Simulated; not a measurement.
Cu3Au: isotropic strain +0.98 %

Take Cu₃Au in the Cu3Au type structure (space group Pm-3m, No. 221; a = 3.735 Å; relaxed with 0.1 eV smearing) as the base.

Perturbation: the cell is scaled by 1.0098 in all directions; the atoms relax in the strained cell.

The values are results of r2SCAN, no spin-orbit coupling, not measurements. k-mesh 16×16×16 (Γ-centred); smearing 0.1 eV (Fermi–Dirac).

The volume per atom rises by 0.39 Å³ (13.02 Å³ → 13.41 Å³) and the space group remains Pm-3m (No. 221). The shortest interatomic distance grows by 0.049 bohr, from 4.990 bohr to 5.039 bohr and the energy rises by 5.4 meV/atom. The pressure goes from zero to -4.4 GPa and the band gap is still zero.

No phonon test of stability was made. The final runs are not spin-polarised.
